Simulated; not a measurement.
Take AgCl in the rock salt structure (space group Fm-3m, No. 225; a = 5.611 Å) as the base. Axes: x, y, z lie along the cube axes.

Level of theory: PBE, no spin-orbit coupling.

Base values:

| Property | Result |
|---|---|
| Smallest direct gap | 2.88 eV |
| Pressure | 0.00 GPa |
| Shortest interatomic distance | 5.302 bohr |

Perturbation: biaxial strain −1.67 %, plane normal [111], relaxed out of plane (Cartesian); in-plane vectors clamped, the third vector and the atoms free.

### Question
What does the calculation give for the smallest direct gap, pressure, energy relative to the base and shortest interatomic distance after the change?

### Answer
The smallest direct gap grows by 0.034 eV to 2.92 eV; the pressure (mean of the normal stresses, compression positive) goes from zero to 0.35 GPa; the energy rises by 1.2 meV/atom; the shortest interatomic distance shrinks by 0.014 bohr to 5.288 bohr.

Stability against distortions was not tested.
